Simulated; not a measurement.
## Cost and accuracy: interaction energy of the frozen layers of GaN-ML on GaN-ML (facing Ga atop N and N atop Ga, held by symmetry; GaN-ML a predicted or substrate-bound sheet, here free), by plane-wave cutoff

Single points on one relaxed geometry. Cost is the processor time of all runs that the value needs, as a ratio to the cheapest row; the runs were made on one class of machine, shared with other work, so the ratios are rough and given to one figure. The usual setting is 420 eV.

Level: PBE+D3(BJ), plane waves and PAW. Scalar-relativistic, without spin–orbit coupling.

Settings tried: 260 eV; 320 eV; 370 eV; 420 eV; 520 eV; 650 eV. The reference row is 650 eV, with -52.20 meV/Å².

Estimate the value and relative cost of each setting, and say which suffices for 0.20 meV/Å².


```
setting  relative cost  interaction energy of the frozen layers (meV/Å²)
-------  -------------  ------------------------------------------------
260 eV               1                                            -47.09
320 eV               1                                            -52.98
370 eV               2                                            -52.17
420 eV               2                                            -52.14
520 eV               3                                            -52.19
650 eV               3                                            -52.20
```

Every row stays within 0.20 meV/Å² of the reference from 370 eV on (miss +0.03 meV/Å²), at a relative cost of 2 against 3.
